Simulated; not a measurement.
Surface dipole of F on the unreconstructed (111) surface of fcc Ni, ferromagnetic against coverage, at the site 'hollow Ni-Ni-Ni over Ni at depth 4.0 Å', the lowest in the largest cell among the sites where it stayed whole and in place in three cells or more (slabs this thin don't tell apart sites within some 0.05 eV). Each cell holds one F; the change of the work function counts from the clean slab in the same cell, the adsorption energy from ½ F2(g) (no zero-point or thermal terms).

Method: PBE (plane waves to 420 eV, PAW).

Slabs of 4 planes (6.0 Å), the lower half held, dipole-corrected, Fermi-Dirac smearing 0.1 eV, no spin-orbit coupling.

```csv
area an adsorbate A (Å²),k-mesh,Δφ (eV),E_ads (eV),height (Å),moment of the cell (μB)
21.5,7x7,0.62,-2.81,1.46,10.93
10.7,7x14,1.38,-2.60,1.40,5.76
5.4,14x14,2.64,-2.08,1.36,3.29
```

### Question
Work out the dipole that each adsorbate adds along the outward normal, from the Helmholtz relation, and say how it changes with coverage.

### Answer
A sheet of dipoles p at n = 1/A per area shifts the vacuum level, Δφ = −e n p/ε₀, so p = −ε₀ A Δφ/e with ε₀ = 0.005526 e/(V·Å) and 1 e·Å = 4.803 D. A = 21.5 Å²: p = -0.074 e·Å = -0.35 D. A = 10.7 Å²: p = -0.082 e·Å = -0.39 D. A = 5.4 Å²: p = -0.079 e·Å = -0.38 D. The dipole points into the surface at the lowest coverage (positive end inward, raising the work function) and reaches 107 % of that size in the densest layer.

Topping's model of dipoles that weaken each other is not fitted: it wants three cells n × n with a clear dipole that keeps its sign and shrinks with coverage.

Binding. From the thinnest to the densest layer E_ads moves by some 0.7 eV: binding is weaker in the densest layer. The slabs are thin and the meshes differ from cell to cell, which leaves some hundredths of an eV open.
